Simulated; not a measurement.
**BeSe: energy against strain**

BeSe (zinc blende, F-43m, 17.349 Å³/atom at rest, cube axes along x, y and z) under a strain ε along a cube axis (axis z), the other axes held. PBE in a plane-wave DFT program (PAW, default set), 420 eV, 11×11×11 Γ-centred mesh, Fermi-Dirac smearing 0.05 eV; ions are relaxed within the symmetry of each cell.

Here s stands for strain and y for E less E0.

```
strain (%)  E less E0 (meV/atom)
----------  --------------------
-3.00                          ?
-1.50                       1.58
-1.00                       0.70
-0.50                       0.18
0.00                        0.00
0.50                        0.17
1.00                        0.68
1.50                        1.52
```

Fit y of the 7 rows that show it with a parabola. Least squares gives y = 0.002 - 0.0164·s + 0.6881·s². Residuals (row less fit): 0.005, -0.007, -0.002, -0.002, 0.004, 0.006, -0.006; standard error 0.006 (degrees of freedom: 4). Twice the quadratic coefficient over the volume, 2 × 0.6881 meV × 10⁴ × 0.1602 / 17.349 Å³, is the elastic constant C11 = 127 ± 0.5 GPa.

Predict the withheld y at s = -3.00 from the fit, and compare with the calculation.

y = 0.002 - 0.0164 × (-3.0) + 0.6881 × (-3.0)² = 6.244 meV/atom. The calculation gives 6.38 meV/atom, 0.136 meV/atom above the prediction (2.1 % of the range of y in the table). The row lies outside the fitted rows, so this is an extrapolation. From the scatter of the fitted rows alone, a prediction at this place has a standard error of 0.025 meV/atom, so the miss is 5.4 times that.

One order more, fitted to all 13 runs of the series, follows each within 0.01, so the miss is the next term of a smooth law. Rows are the converged runs of the series near zero and its far end; series whose fitted rows scatter by over a few per cent of the range, as at a crossing or softening among them, aren't shown in this form. Most that stay on the fit to the last digits aren't either.
